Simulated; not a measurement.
Functionals compared on F on the 1x1 (111) surface of fluorite (cut with top plane F), one in a 2x2 cell, started at the site 'over F at depth 1.6 Å', in the program (plane waves, PAW). The structure was relaxed with PBE; the other rows are single points on it, each with its references at the same level. Cutoff 420 eV (500 eV for r2SCAN). The points keep PBE's geometry, so the relaxation of a polaron and the settling of charge on one site are left out. All four functionals used the mesh 3x3x1 for this slab.

Slab: 37 atoms, 8.0 Å thick at the start under the adsorbate (thin: gaps and levels are the slab's own); k 3x3x1, smearing 0.01 eV, dipole-corrected; 16 atoms held, the rest relaxed; start symmetry kept, larger cells not searched; spin-polarised, ending with 1.0 μB a cell, one unpaired electron; orders that need a larger cell were not tried, no spin-orbit, no U, no dispersion correction. The slab shows no gap on its mesh. These notes are the PBE run's. r2SCAN: The program's check for a lower electronic state was not made. HSE06: The slab has a gap of 1.8 eV on its mesh, unlike with PBE, so the electronic states differ. The program's check for a lower electronic state was not made. Adsorption energies are against ½ F2(g). A negative adsorption energy means that the adsorbate is more stable on the surface than in its reference.

```json
[
 {"functional": "PBE", "adsorption energy (eV)": "0.76"},
 {"functional": "RPBE", "adsorption energy (eV)": "0.84"},
 {"functional": "r2SCAN", "adsorption energy (eV)": "0.84"},
 {"functional": "HSE06", "adsorption energy (eV)": "(withheld)"}
]
```

Problem. Fill in the missing entries.

Solution. 
- HSE06, adsorption energy (eV): 0.91

The program is a first-principles code.
